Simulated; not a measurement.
# Co on the 1x1 (110) surface of bcc Ta, one in a 2x2 cell, started at the site 'bridge Ta-Ta (span 2.9 Å)'

Calculation: PBE (plane waves to 420 eV, PAW).

Set-up: 17 atoms, 6.8 Å thick at the start under the adsorbate (thin: gaps and levels are the slab's own); mesh 5x5x1; 0.1 eV smearing; dipole correction on; 8 atoms held, the rest relaxed; symmetry of the start imposed; spin-polarised, no spin-orbit, no U, no dispersion correction. At the end it is bonded to the 2 Ta of the bridge, at 2.34 Å, with 2 more Ta farther off at 3.20 Å. In PBE this state lies 0.66 eV over the lowest of the starts that converged ('bridge Ta-Ta (span 3.3 Å)').

| Item | Result |
|---|---|
| adsorption energy against an atom of hcp Co, ferromagnetic | 0.78 eV |
| work function of the top face | 4.12 eV |
| change of the work function | -0.65 eV |
| change of the step from the bottom to the top vacuum level, against the clean slab | -0.60 eV |
| energy released by relaxation | 1.60 eV |
| height of the binding atom over the mean of the host atoms within 0.3 Å of the top one | 1.779 Å |
| magnetic moment of the cell | 0.92 μB |
| nearest host atoms of the binding atom | Ta at 2.34 Å, Ta at 2.34 Å, Ta at 3.20 Å |
| largest move of a host atom | 0.12 Å |
| cost | around 30 core-minutes (rough) |

A negative adsorption energy means that the adsorbate is more stable on the surface than in its reference.
